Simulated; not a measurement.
Unnamed-code run on ZnCoF₆ (R-3, 8 atoms in the cell): self-consistent single point.

Method: PBEsol+U, PAW files made with PBE (plane waves; the unnamed code).

```
ZnCoF6
1.0
    2.39376     1.38204     4.24566
   -2.39376     1.38204     4.24566
    0.00000    -2.76408     4.24566
Zn Co F
1 1 6
Cartesian
  0.00000   0.00000   6.36850
  0.00000   0.00000   0.00000
 -0.95372   1.31703   5.25328
  0.95372  -1.31702   7.48372
 -0.66372  -1.48445   5.25328
  0.66372   1.48446   7.48372
  1.61744   0.16743   5.25328
 -1.61744  -0.16743   7.48372
```
Moments meant for the start (each program seeds them in its own way; μB, in the order of the atoms Zn Co F F F F F F): 0.0 3.0 0.0 0.0 0.0 0.0 0.0 0.0.

Reference input (self-consistent single point, DFT, PBEsol, plane waves, PAW files made with PBE): kpoints.mp_grid.grid = 4 4 4; hamiltonian.xc = pbesol; hamiltonian.pseudopotentials = {kind: paw} (an earlier, softer set of the program's PAW files); magnetization.spin_polarized = true; scf.occupations.method = fermi_dirac; scf.occupations.width = 0.05 eV. This run's input differs from it in these lines:

```diff
@@ -19,2 +19,6 @@
   pseudopotentials: { paw: { folder: ./paw }, kind: paw }
+  hubbard:
+    sites:
+      - { species: Co, l: d, u_eff: 3.0 }
+    projectors: ortho-atomic
 magnetization:
```

Log, with long lists cut:

```
SCF iter   1: F=—  HF=-13190.856803 eV  |F-HF|=—  |Δ(HF+E_count)|=         —  Δρ=3.47e-1 (↑1.25e-1 ↓3.47e-1)  dr2=1.46e2  dr2_m=1.21e1  M=0.894 μB ∫|m|=0.921 μB  β_m=0.30  ethr=3.10e-3  ⟨swp⟩=6.2  Hψ=5111  notcnv=0  defer=1
all-band conjugate gradients solve this SCF's bands
preconditioner: auto → Kerker (q_TF=auto, 2.651 Å⁻¹)
spin=Collinear: Kerker preconditioning applied to the charge; magnetization (m = ρ↑ − ρ↓) channel mixes plain (no charge-response kernel on spin).
   [... lines left out ...]
Mixer restart at iter 20: flushing history
SCF iter  21: F=-13172.726765 eV  HF=-13172.726766 eV  |F-HF|=1.03e-6  |Δ(HF+E_count)|=   1.28e-7  Δρ=2.10e-5 (↑1.82e-5 ↓2.10e-5)  dr2=1.07e-6  dr2_m=3.66e-9  M=1.000 μB ∫|m|=1.161 μB  β_m=1.00  ethr=3.11e-11  ⟨swp⟩=2.0  Hψ=2154  notcnv=0  κ⁻¹=1.0e0(r=1)
SCF iter  22: F=-13172.726766 eV  HF=-13172.726766 eV  |F-HF|=1.49e-10  |Δ(HF+E_count)|=   1.30e-7  Δρ=6.37e-7 (↑6.26e-7 ↓6.37e-7)  dr2=6.66e-10  dr2_m=1.71e-11  M=1.000 μB ∫|m|=1.161 μB  ethr=3.11e-11  ⟨swp⟩=2.0  Hψ=4072  notcnv=0
SCF 1 converged in 22 iterations: F = -13172.726766 eV  dr2 = 6.66e-10
Crystal: 8 atoms, lattice volume = 84.275 Å³
Symmetry: 2 space group operations
k-points: 36 of 64
Initial density: read from a saved state, or passed on in memory by an earlier SCF of this step, an earlier step, the calling program or the single point that …
Starting moments: Σ|m| = 3 μB on 1 of 8 sites; this step starts from the density that it was given
Initial wavefunctions: those read from a saved state, or passed on in memory by an earlier step or the calling program
iter 1 solved again at ethr=1.00e-12 eV; its pass at ethr=1.41e-6 eV (dr2=6.66e-10 eV) is discarded
   [... lines left out ...]
preconditioner: auto → Resta (q_TF=auto, 2.651 Å⁻¹)
spin=Collinear: Resta preconditioning applied to the charge; magnetization (m = ρ↑ − ρ↓) channel mixes plain (no charge-response kernel on spin).
Crystal: 8 atoms, lattice volume = 84.275 Å³
preconditioner: auto → Kerker (q_TF=auto, 2.651 Å⁻¹)
spin=Collinear: Kerker preconditioning applied to the charge; magnetization (m = ρ↑ − ρ↓) channel mixes plain (no charge-response kernel on spin).
Absolute magnetization: 1.1698 μB (∫|ρ↑−ρ↓|, with the PAW one-centre terms)
Free energy (F): -13172.726766 eV
Fermi energy:    4.222607 eV
   [... lines left out ...]
--- Stress (GPa, compression-positive) ---
        9.240615       0.000001      -0.000000
       -0.000001       9.240615       0.000000
        0.000000       0.000000       9.536966
  P = ⅓ Tr σ = 9.3394 GPa (93.394 kbar)
  The stress holds the Pulay correction. Without it, at fixed plane waves, as pw.x and ABINIT print it: P = 8.7246 GPa
Occupation matrices written to occupation_matrices
```

The run converged, with 75 iterations in all over 2 SCF loops. Against the reference run the pressure goes from 8.60 to 9.34 GPa, the largest force goes from 0.491 to 0.524 eV/Å and the size of the net moment stays at 0.12 μB/atom.

The starting cell comes from a database of computed structures (which also holds hypothetical and non-ambient phases and stackings), without a prior relaxation at this level. Its lattice was rescaled by a random factor within 2.5 % of one. With one magnetic atom in the cell only a parallel order is possible. With U or open f shells several self-consistent states can exist. With a pressure of about 9 GPa the cell is away from its equilibrium volume at this level. The unnamed code's pressure includes its estimate of the finite-basis (Pulay) stress. Without the estimate this run gives 8.72 GPa.

These are the values that this program gave, and no reference: magnets with a U can end in a higher state.

Cost on one core of a shared machine: roughly 3 min.

Keys are those of the unnamed code.
